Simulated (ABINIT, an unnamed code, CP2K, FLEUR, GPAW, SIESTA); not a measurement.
# Code comparison for AuBr (I4_1/amd, 8 atoms in the cell)

Self-consistent single point.

```
AuBr
1.0
   -3.58466     3.58466     4.58394
    3.58466    -3.58466     4.58394
    3.58466     3.58466    -4.58394
Au Br
4 4
Cartesian
  1.79233   3.58466   3.43795
  0.00000   1.79233   1.14598
 -1.79233   3.58466   3.43795
  0.00000   5.37699   1.14598
  3.58466   0.00000   4.10106
  0.00000   0.00000   6.39303
  0.00000   0.00000   2.77484
  3.58466   0.00000   0.48287
```

Shared settings, as the unnamed code writes them: kpoints.mp_grid.grid = 3 3 3; scf.occupations.method = fixed. Potentials and cutoffs stand in the table.

| code | model | pressure (GPa) | largest force (eV/Å) | gap on the mesh (eV) | cutoff |
|---|---|---|---|---|---|
| SIESTA | LDA PW92, numerical atomic orbitals TZP, PseudoDojo LDA standard norm-conserving potentials (rewritten from UPF to PSML) | -5.48 | 0.047 | 1.934 | grid 400 Ry |
| GPAW | LDA (Perdew-Wang 92), GPAW PAW datasets LDA (gpaw-data 1.0.1) | -2.24 | 0.109 | 1.874 | 600 eV |
| ABINIT | LDA (PW92), PAW (JTH v2.0 LDA PAW) | -3.00 | 0.314 | 1.860 | 707 eV |
| CP2K | LDA (Pade form), GPW, DZVP-MOLOPT-SR-GTH basis, GTH-PADE potentials (GTH_POTENTIALS) | -0.82 | 0.308 | 1.784 | grid 500 Ry |
| FLEUR | LDA (Perdew-Zunger), all-electron FLAPW (FLEUR), scalar-relativistic valence | – | 0.360 | 1.897 | Kmax 3.8 1/bohr |
| unnamed code | LDA (PW92), PAW files made with PBE | -3.30 | 0.411 | 1.880 | default |

A dash marks a value that a program does not give, or that is left out as unsure.

Gaps are read on the mesh.

On the unnamed code's run: spin-orbit coupling is off.

The spread over the programs that give each value: pressure within 4.66 GPa; largest force within 0.364 eV/Å; gap on the mesh within 0.150 eV.

SIESTA and CP2K use small atom-centred bases, whose incompleteness enters pressures, forces and empty levels differently from a plane-wave cutoff. FLEUR treats all electrons, but the usual bases taken here (sphere radii, linearisation, local orbitals, empty states) were not tested for convergence, so the values are no reference for the others. The unnamed code's pressure is given at a fixed set of plane waves, as the other plane-wave codes print theirs. In the pressure, SIESTA (by 2.48) and CP2K (by 2.18) lie more than 1 GPa from the median of the plane-wave programs.

The starting cell comes from a database of computed structures (which also holds hypothetical and non-ambient phases and stackings), without a prior relaxation at this level.

Keys are those of the unnamed code.
